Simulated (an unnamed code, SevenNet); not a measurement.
# NiTe2 (P-3m1, No. 164, 3 atoms in the cell; start mp-2578): properties by level of theory

| level (code) | equilibrium lattice constant a (Å) | lattice parameter c (Å) |
|---|---|---|
| SevenNet-0 | 3.882 | 5.337 |
| LDA (unnamed code) | 3.802 | 5.096 |
| PBE (unnamed code) | 3.893 | 5.322 |

Caveats: the relaxation could not lower the start's symmetry, so the cell can be a saddle point above a distorted one (SevenNet-0, LDA, PBE). The unnamed code's density-functional and Hartree–Fock values are scalar-relativistic unless marked +SOC, with PAW data made under PBE.

The crystal itself was run without spin with LDA, PBE; a magnetic state was not tried in these runs.

A start named mp-… is a Materials Project structure, which need not be a measured phase.

The unnamed code is a first-principles code.
